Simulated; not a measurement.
Start of a relaxation of Ru 2H (hh) (hcp, the stacking of ruthenium in nature):

```xyz
2
Lattice="2.6953 0.0000 0.0000 -1.3477 2.3342 0.0000 0.0000 0.0000 4.4015" Properties=species:S:1:pos:R:3 pbc="T T T"
Ru     0.0000     0.0000     0.0000
Ru     0.0000     3.1123     2.2007
```

All values below come from PBE (plane waves to 420 eV, PAW). Scalar-relativistic, without spin–orbit coupling; the runs are not spin-polarised. Its k-point mesh 27×27×24, Fermi–Dirac width 0.1 eV.

Held fixed: nothing of the cell; free forces relaxed under 0.01 eV/Å.

What does it relax into, and how much energy is released?

The energy falls by 0.031 eV, and the end has space group P6_3/mmc, which the start had and the run cannot lower.

```xyz
2
Lattice="2.7219 0.0000 0.0000 -1.3610 2.3573 0.0000 0.0000 0.0000 4.2937" Properties=species:S:1:pos:R:3 pbc="T T T"
Ru     0.0000     0.0000     0.0000
Ru     0.0000     3.1430     2.1469
```
